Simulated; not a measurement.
The parent structure is GaN in the wurtzite structure (space group P6_3mc, No. 186; a = 3.218 Å, c = 5.243 Å). Axes: x lies along a and z along c of the hexagonal cell.

Method: PBE, no spin-orbit coupling.

It is then changed as follows: uniaxial strain ε_xx = +1.80 %, all other strain components held at zero; the atoms relax in the strained cell.

Question: Predict the stress tensor and what it implies for the stiffness.

Answer: Stress of the strained cell less that of the base (GPa, compression positive):
```
  -5.58    0.00    0.00
   0.00   -1.93    0.00
   0.00    0.00   -1.37
```

Then −Δσ_ii/ε with ε = 0.0180 gives secant stiffness values (nonlinear terms included at this strain): C11 ≈ 310 GPa, C12 ≈ 107 GPa and C13 ≈ 76 GPa.

Whether these cells are dynamically stable was not tested.
